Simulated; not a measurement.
Consider F vacancy in ScF3, charge state +1. The host is described in the hexagonal R-3c cell, but its octahedra are untilted within the relaxation, so it is in effect the cubic ReO3-type structure. All values below come from PBE, PAW (plane waves to 420 eV).

Settings: 96 host sites, the relaxed PBE lattice, the Γ point alone, smearing 0.01 eV, spin-restricted, no image-charge correction. Energies are static. The charge state is imposed; whether it is stable for some Fermi level was not computed. Forms of the defect that were not tried may lie lower.

Barriers: single points on a 2×2×2 k-point mesh shifted by half a step along c at the bands' geometries.

The step: one F atom jumps into the vacancy from a nearby F site; the atom moves 2.54 Å along (-0.15, -0.30, 0.15) of the unit cell; the moving atom starts with neighbours Sc at 2.00, Sc at 2.10 Å and ends with Sc at 2.00, Sc at 2.10 Å.

Problem. Predict the migration barrier of this step from PBE, PAW.

Solution. 0.43 eV, the same both ways. At the saddle the moving atom has neighbours Sc at 1.90 Å. The saddle point's order was not checked, and it lies on a symmetry element of the cell, where a band can be held.
